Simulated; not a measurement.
**TeO2: response to strain**

Consider TeO2 (space group P2_12_12_1, No. 19; a = 4.8438 Å, b = 4.8471 Å, c = 7.7064 Å). Axes: x, y, z lie along a, b, c of the conventional cell.

Strains are applied to the cell and any free atomic positions relax; under biaxial strain the out-of-plane vector relaxes too.

Level of theory: r2SCAN (plane waves to 500 eV, PAW, no spin-orbit coupling), earlier PAW set.

Candidates:
(a) uniaxial strain ε_zz = +0.71 %
(b) uniaxial strain ε_yy = +2.56 %
(c) biaxial strain +1.41 %, plane normal [001], relaxed out of plane

For the base:

The band gap is 3.52 eV.

**Question.** Order them by band gap, highest first.

**Answer.** (a) uniaxial strain ε_zz = +0.71 % (3.51 eV), (c) biaxial strain +1.41 %, plane normal [001], relaxed out of plane (3.46 eV), (b) uniaxial strain ε_yy = +2.56 % (3.44 eV)

Spin-orbit coupling, missing from the scalar runs, can matter with Te. Stability against distortions was not tested.

The program is a code for electronic structure.
